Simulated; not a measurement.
**Ti under a change: biaxial strain −1.05 %, plane normal [001]**

Base system: Ti in the hcp (Mg type) structure (space group P6_3/mmc, No. 194; a = 2.940 Å, c = 4.654 Å; relaxed with 0.1 eV smearing). Axes: x lies along a and z along c of the hexagonal cell.

Now apply this change: compressive biaxial strain of 1.05 % in the plane normal to [001], as in epitaxy on a mismatched substrate; the out-of-plane cell vector and the atoms relax.

Calculations: unnamed code, PBE, PAW, cutoff 420 eV, scalar-relativistic without spin-orbit coupling. Settings: 23×23×13 k-points, 0.1 eV Fermi–Dirac smearing.

The volume per atom drops by 0.22 Å³ to 17.20 Å³ and the space group is still P6_3/mmc (No. 194). The shortest interatomic distance rises by 0.006 Å (2.880 Å → 2.886 Å) and the pressure (mean of the normal stresses, compression positive) goes from zero to 1.4 GPa. The band gap remains zero and the out-of-plane strain comes out as +0.87 %. The mean in-plane stress (compression positive) amounts to +2.1 GPa.

Whether these cells are dynamically stable was not tested. The final runs are not spin-polarised.
